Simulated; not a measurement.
## LiNbO3, pressure series

Base system: LiNbO3 (space group R-3c, No. 167; a = 5.182 Å, c = 13.648 Å (hexagonal axes)).

This is the paraelectric high-temperature structure, not the ferroelectric R3c ground state. Cell and atoms are relaxed at each pressure with the R-3c symmetry kept.

Computed with plane-wave PAW DFT at the PBEsol level (unnamed code 420 eV), no spin-orbit coupling.

Candidates:
(a) pressure 1.5 GPa
(b) pressure −2 GPa
(c) pressure 10 GPa

Base values:

- Smallest direct gap: 2.65 eV

Question: Order them by smallest direct gap, lowest first.

Answer: (b) pressure −2 GPa (2.63 eV), (a) pressure 1.5 GPa (2.67 eV), (c) pressure 10 GPa (2.76 eV)

Load acts through the strain it causes; cell and atoms are relaxed under it. Whether these cells are dynamically stable was not tested. Competing high-pressure phases were not computed.
